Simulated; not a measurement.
**Response to strain in Nb**

The parent structure is Nb in the bcc (W type) structure (space group Im-3m, No. 229; relaxed with 0.1 eV smearing).

```
CELL_PARAMETERS angstrom
     -1.65574     1.65574     1.65574
      1.65574    -1.65574     1.65574
      1.65574     1.65574    -1.65574
ATOMIC_POSITIONS crystal
  Nb 0.00000 0.00000 0.00000
```

Cartesian axes are those of the cell as printed.

Strains are applied to the cell and any free atomic positions relax; under biaxial strain the out-of-plane vector relaxes too.

Calculations: PBE/PAW, scalar-relativistic without spin-orbit coupling.

```tsv
biaxial strain, plane normal [001], relaxed out of plane (%)	out-of-plane strain (%)
0	0.00
0.5	-0.54
1	-1.10
1.5	-1.67
2	?
2.5	-2.82
3	-3.38
```

Question: Fit ε⊥ = −νε + γε² (strains in %) to the rows shown and predict the withheld row.

Answer: Least squares on the printed values gives ν = 1.09 (the biaxial Poisson response) and γ = -0.012 (largest residual 0.01 %); this predicts -2.23 %, and the run gives -2.25 %, 0.02 lower.

Stability against distortions was not tested. All final runs are without spin polarisation.
